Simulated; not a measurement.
```yaml
crystal:
  lattice:
    - [4.54567, 0.00000, 0.00000]
    - [0.00000, 4.54567, 0.00000]
    - [0.00000, 0.00000, 40.29015]
  atoms:
    - { symbol: Sr, position: [0.00000, 0.00000, 0.99860] }
    - { symbol: Te, position: [0.50000, 0.50000, 0.00305] }
    - { symbol: Sr, position: [0.50000, 0.50000, 0.08651] }
    - { symbol: Te, position: [0.00000, 0.00000, 0.08484] }
    - { symbol: Sr, position: [0.00000, 0.00000, 0.16977] }
    - { symbol: Te, position: [0.50000, 0.50000, 0.17040] }
    - { symbol: Sr, position: [0.50000, 0.50000, 0.25465] }
    - { symbol: Te, position: [0.00000, 0.00000, 0.25444] }
    - { symbol: Sr, position: [0.00000, 0.00000, 0.33896] }
    - { symbol: Te, position: [0.50000, 0.50000, 0.33896] }
    - { symbol: Sr, position: [0.50000, 0.50000, 0.42328] }
    - { symbol: Te, position: [0.00000, 0.00000, 0.42349] }
    - { symbol: Sr, position: [0.00000, 0.00000, 0.50816] }
    - { symbol: Te, position: [0.50000, 0.50000, 0.50752] }
    - { symbol: Sr, position: [0.50000, 0.50000, 0.59141] }
    - { symbol: Te, position: [0.00000, 0.00000, 0.59309] }
    - { symbol: Sr, position: [0.00000, 0.00000, 0.67933] }
    - { symbol: Te, position: [0.50000, 0.50000, 0.67487] }
    - { symbol: Ba, position: [0.50000, 0.50000, 0.76004] }
    - { symbol: S, position: [0.00000, 0.00000, 0.75825] }
    - { symbol: Ba, position: [0.00000, 0.00000, 0.83896] }
    - { symbol: S, position: [0.50000, 0.50000, 0.83896] }
    - { symbol: Ba, position: [0.50000, 0.50000, 0.91788] }
    - { symbol: S, position: [0.00000, 0.00000, 0.91968] }
```

Calculation: PBE (plane waves to 420 eV, PAW). Scalar-relativistic, without spin–orbit coupling; with elements this heavy it can move edges by tenths of an eV. Its k-point mesh 5×5×1, Fermi–Dirac width 0.01 eV.

Problem. This cell holds two materials in layers. Name them, and give its gap.

Solution. A (001) superlattice of 9 layers of SrTe and 3 of BaS (both in the rock salt type), in-plane lattice that of BaS; the cell holds Sr9Te9Ba3S3.
The strain of bulk SrTe held on this lattice, in plane and along the normal is -4.34 %, then +1.26 % and the PBE gap of the superlattice over the mesh and listed points off it comes out as 1.22 eV.
